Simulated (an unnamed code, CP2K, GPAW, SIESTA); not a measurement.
## SnO2 (Pnnm, 6 atoms in the cell) computed with different codes at matched settings

Band-structure calculation.

```xyz
6
Lattice="4.7914 0.0000 0.0000 0.0000 4.8700 0.0000 0.0000 0.0000 3.2432" Properties=species:S:1:pos:R:3 pbc="T T T"
Sn     2.3957     2.4350     1.6216
Sn     0.0000     0.0000     0.0000
O      1.3984     1.5635     0.0000
O      3.3930     3.3065     0.0000
O      3.7940     0.8715     1.6216
O      0.9973     3.9985     1.6216
```

Shared settings, as the unnamed code writes them: kpoints.mp_grid.grid = 5 5 7; scf.occupations.method = fixed. Potentials and cutoffs stand in the table.

| code | model | gap along the path (eV) | smallest direct gap (eV) | cutoff |
|---|---|---|---|---|
| SIESTA | GGA PBEsol, numerical atomic orbitals DZP, PseudoDojo PBEsol standard norm-conserving potentials (rewritten from UPF to PSML) | 0.48 | 0.53 | grid 350 Ry |
| unnamed code | PBEsol, default PAW files made with PBE | 0.70 | 0.71 | default |
| GPAW | PBEsol, GPAW PAW datasets PBEsol (made by gpaw-setup) | 0.73 | 0.73 | 950 eV |
| CP2K | PBEsol, GPW, DZVP-MOLOPT-SR-GTH basis, GTH-PBE potentials (GTH_POTENTIALS) | 0.57 | 0.60 | grid 450 Ry |

The spread over the programs that give each value: gap along the path within 0.25 eV; smallest direct gap within 0.20 eV.

SIESTA and CP2K use small atom-centred bases, whose incompleteness enters pressures, forces and empty levels differently from a plane-wave cutoff.

In the gap along the path, SIESTA and CP2K both lie below the plane-wave programs. CP2K's potential for Sn also keeps the 4d electrons in the core (4 valence electrons), so its difference isn't one of basis alone.

The starting cell comes from a database of computed structures (which also holds hypothetical and non-ambient phases and stackings), without a prior relaxation at this level. Its lattice was rescaled by a random factor within 2.5 % of one.

Left out of this page: Quantum ESPRESSO and FLEUR (not drawn, or without a comparable value).

Keys are those of the unnamed code.
